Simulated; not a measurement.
# Ta: response to strain and stress

Consider Ta in the bcc (W type) structure (space group Im-3m, No. 229; a = 3.321 Å; relaxed with 0.1 eV smearing). Axes: x, y, z lie along the cube axes.

Strains are applied to the cell and any free atomic positions relax; under biaxial strain the out-of-plane vector relaxes too; under stress the whole cell relaxes.

Method: PBE (PAW, no spin-orbit coupling), earlier PAW set.

Candidates:
(a) uniaxial stress, 3 GPa tension along x
(b) biaxial strain −4.13 %, plane normal [110], relaxed out of plane
(c) isotropic strain +2.91 %

Notes on the quantities. energy relative to the base: free energy F.

Problem. Order them by energy relative to the base, lowest first.

Solution. (a) uniaxial stress, 3 GPa tension along x (+3.8 meV/atom), (b) biaxial strain −4.13 %, plane normal [110], relaxed out of plane (+60 meV/atom), (c) isotropic strain +2.91 % (+78 meV/atom)

Stability under load was not tested beyond the relaxation. All final runs are without spin polarisation.
